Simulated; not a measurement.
Strongest site found for several adsorbates on fcc Pd (111).

All values below come from PBE (plane waves to 420 eV, PAW).

Counted are starts at which the adsorbate stayed whole and on top. Thin slabs; no dispersion, zero-point or thermal terms; negative values mean more stable than in the listed reference, so an atom with a positive value against its solid can still be bound to the surface.

```tsv
adsorbate, area an adsorbate	reference	bonded to	E_ads (eV)	shortest bond to the host (Å)
Ag, 27 Å²	an atom of fcc Ag	3 Pd	0.23	2.71
C, 27 Å²	an atom of graphite	3 Pd	…	…
Au, 27 Å²	an atom of fcc Au	3 Pd	0.38	…
H, 7 Å²	½ H2(g)	3 Pd	…	1.80
```

Q: Some entries are withheld; supply them.

A: 
- C, 27 Å², E_ads (eV): 0.86
- C, 27 Å², shortest bond to the host (Å): 1.88
- Au, 27 Å², shortest bond to the host (Å): 2.68
- H, 7 Å², E_ads (eV): -0.55
